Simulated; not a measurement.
The program is run on a (101) slab of CsPbBr3 (cut from a parent of space group no. 221; 15 atoms in the cell), and the run fails. The aim is a self-consistent single point with DFT, PBE, plane waves, PAW files.

This input was run:

Input:
```yaml
# CsPbBr3
crystal:
  lattice:
    - [6.015255, 0.000000, 0.000000]
    - [0.000000, 8.506854, 0.000000]
    - [0.000000, 0.000000, 22.515800]
  atoms:
    - { symbol: Cs, position: [0.000000, 0.759843, 0.359889] }
    - { symbol: Cs, position: [0.000000, 0.259843, 0.546705] }
    - { symbol: Cs, position: [0.000000, 0.759843, 0.733520] }
    - { symbol: Pb, position: [0.500000, 0.259843, 0.359889] }
    - { symbol: Pb, position: [0.500000, 0.759843, 0.546705] }
    - { symbol: Pb, position: [0.500000, 0.259843, 0.733520] }
    - { symbol: Br., position: [0.500000, 0.009843, 0.266480] }
    - { symbol: Br, position: [0.500000, 0.509843, 0.266480] }
    - { symbol: Br, position: [0.000000, 0.259843, 0.359889] }
    - { symbol: Br, position: [0.500000, 0.509843, 0.453295] }
    - { symbol: Br, position: [0.500000, 0.009843, 0.453295] }
    - { symbol: Br, position: [0.000000, 0.759843, 0.546705] }
    - { symbol: Br, position: [0.500000, 0.009843, 0.640111] }
    - { symbol: Br, position: [0.500000, 0.509843, 0.640111] }
    - { symbol: Br, position: [0.000000, 0.259843, 0.733520] }
kpoints:
  mp_grid: { grid: [3, 2, 1] }
hamiltonian:
  xc: pbe
  pseudopotentials: { paw: { folder: ./paw }, kind: paw }
scf:
  occupations: { method: cold, width: 0.0073 Ry }
output:
  forces: true
  eigenvalues: true
  stress: true
```

Log, with long lists cut:

```
Error: YAML parse error: error: line 14 column 17: `Br.` is not an element symbol (H … Og, case-exact)
  --> <input>:14:17
   |
12 |     - { symbol: Pb, position: [0.500000, 0.759843, 0.546705] }
13 |     - { symbol: Pb, position: [0.500000, 0.259843, 0.733520] }
14 |     - { symbol: Br., position: [0.500000, 0.009843, 0.266480] }
   |                 ^ `Br.` is not an element symbol (H … Og, case-exact)
15 |     - { symbol: Br, position: [0.500000, 0.509843, 0.266480] }
16 |     - { symbol: Br, position: [0.000000, 0.259843, 0.359889] }
   |
```

Question: Read the log: what does the program object to, and what is the fix?

Answer: The fault is a mistyped element symbol. The symbol names no element. To fix it, correct the symbol. The program stopped before any SCF iteration.

The sound input it was made from differs as follows (other fixes are possible):
```diff
-    - { symbol: Br., position: [0.500000, 0.009843, 0.266480] }
+    - { symbol: Br, position: [0.500000, 0.009843, 0.266480] }
```

With that input, the run converged in 17 iterations: free energy E − TS (on the zero of these files) -77804.4854 eV; pressure averaged over the cell with its vacuum -0.42 GPa; largest force (vector length) 1.740 eV/Å (DFT, PBE, plane waves, PAW files).

On the sound input: the starting cell comes from a database of computed structures (which also holds hypothetical and non-ambient phases and stackings), without a prior relaxation at this level. The slab is cut from that crystal, and its faces are unrelaxed. Its lattice was rescaled in the plane by a random factor within 2.5 % of one. Spin polarisation is off, though cut faces can carry moments. The two faces of this cut differ, and no dipole correction was used. Forces in this geometry exceed 1 eV/Å.
